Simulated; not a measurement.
**Predicting one run from its neighbours: the energy against the vacuum, a (111) slab of BaF2 (cut from a parent of space group no. 225; 9 atoms in the cell)**

```
BaF2
1.0
    4.37091     0.00000     0.00000
    2.18546     3.78532     0.00000
    0.00000     0.00000    38.92211
Ba F
3 6
Cartesian
  0.00000   0.00000  15.89221
  2.18545   1.26177  19.46102
  4.37091   2.52355  23.02990
  4.37091   2.52355  15.00000
  2.18545   1.26177  16.78442
  0.00000   0.00000  18.56881
  4.37091   2.52355  20.35319
  2.18545   1.26177  22.13769
  0.00000   0.00000  23.92211
```

Level of theory: PBE, PAW files (plane waves).

Base settings: basis.ecutwfc = 420 eV; kpoints.mp_grid.grid = 6 6 1; hamiltonian.xc = pbe; hamiltonian.pseudopotentials = {kind: paw} (the program's default PAW files); scf.occupations.method = fermi_dirac; scf.occupations.width = 0.01 eV.

The last step of the ladder, which sets the zero, is vacuum between outermost atoms (Å) = 30.0.

The starting cell has typed, rounded lattice constants, without a prior relaxation at this level. The slab is cut from that crystal, and its faces are unrelaxed. Its lattice was rescaled by up to half a per cent. Spin polarisation is off, though cut faces can carry moments; a gap of a slab can lie between surface states.

The differences are negative here: closer images bind.

An empirical form: the interaction of two facing surfaces decays exponentially with the gap, by the tails of the wave functions or, on ionic faces, by the in-plane pattern of charges: ln|ΔF| = a + b·d. One k-point is taken across the vacuum.

| vacuum (Å) | size of F less the last step's (meV/atom) | ln of it |
|---|---|---|
| 3.0 | 16.19 | 2.784 |
| 4.0 | ? | ? |
| 5.0 | 0.69 | -0.371 |
| 6.0 | 0.14 | -1.966 |
| 7.0 | 0.05 | -2.996 |

Question: Fit the line to the 4 rows given and predict the withheld one.

Answer: Means: x̄ = 5.2500, ȳ = -0.63725. Σ(x − x̄)(y − ȳ) = -12.89 and Σ(x − x̄)² = 8.750, so b = -1.473 and a = ȳ − b·x̄ = 7.0960; the decay length is 0.68 Å. The largest residual of the fitted rows is 0.22. At x = 4.0 the line gives 1.204, that is 3.33 meV/atom. The run gave 3.41 meV/atom, a miss of 0.08 meV/atom (2 %). The table is a window of a longer ladder. The rows were chosen because the form fits them, the withheld one included, so this shows the method and is no test of the form.

Left out of this page: 6 runs of the series outside the window shown, repeating another row's setting, or not comparable.

Keys are those of the program.
